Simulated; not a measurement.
Base system: ZnSe in the zinc blende structure (space group F-43m, No. 216).

```yaml
crystal:
  lattice:
    - [0.00000, 2.86650, 2.86650]
    - [2.86650, 0.00000, 2.86650]
    - [2.86650, 2.86650, 0.00000]
  atoms:
    - { symbol: Zn, position: [0.00000, 0.00000, 0.00000] }
    - { symbol: Se, position: [0.25000, 0.25000, 0.25000] }
```

Cartesian axes are those of the cell as printed.

The values are results of PBE, no spin-orbit coupling, not measurements.

Strains are applied to the cell and any free atomic positions relax.

One change was made to it. Results:

```tsv
quantity	base	after
pressure (mean of the normal stresses, compression positive)	0.00 GPa	-0.56 GPa
valence-band top at Γ (three highest levels, from the VBM)	0.00, 0.00, 0.00 eV	0.00, 0.00, -0.04 eV
valley order (the lowest conduction-band minima on the path, energy above the VBM, named in the base's zone)	Γ 1.15 eV; L along ⟨111⟩ 2.49 eV	Γ 1.10 eV; L along [111] 2.45 eV
electron mass	0.090 mₑ (at Γ)	0.087 mₑ (at Γ)
```

Problem. Which change produced these results?
(A) uniaxial strain ε_zz = +1.00 %
(B) uniaxial strain ε_zz = −1.50 %
(C) uniaxial strain ε_zz = +2.00 %
(D) uniaxial strain ε_zz = +0.50 %

Solution. A, uniaxial strain ε_zz = +1.00 %. For comparison, the valley order in the other runs: uniaxial strain ε_zz = +2.00 % gives Γ 1.05 eV; L along [111] 2.42 eV; uniaxial strain ε_zz = −1.50 % gives Γ 1.18 eV; L along [1-11] 2.47 eV; uniaxial strain ε_zz = +0.50 % gives Γ 1.13 eV; L along [111] 2.47 eV.

The levels and masses belong to the bands next to the band gap. Effective masses come from finite differences of ±0.01 Å⁻¹. Whether these cells are dynamically stable was not tested.
